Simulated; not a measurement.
Defect migration in silicon: interstitial H, charge state +1. Method: PBE, PAW (plane waves to 420 eV).

Settings: 216 host sites, the relaxed PBE lattice, the Γ point alone, smearing 0.01 eV, spin-restricted, no image-charge correction. Energies are static. The charge state is imposed; whether it is stable for some Fermi level was not computed. Sites that were not tried may lie lower.

Barriers: single points on a 2×2×2 k-point mesh shifted by half a step at the bands' geometries.

The step: a concerted move, in which H travels most; the atom moves 1.93 Å along (0.25, -0.25, 0.00) of the unit cell; the moving atom starts with neighbours 2 Si at 1.60 Å and ends with 2 Si at 1.60 Å.

Problem. Estimate the migration barrier of this step that PBE, PAW returns for this input.

Solution. 0.44 eV, the same both ways. At the saddle the moving atom has neighbours Si at 1.58, 2 Si at 2.00 Å. The saddle point's order was not checked, and it lies on a symmetry element of the cell, where a band can be held.
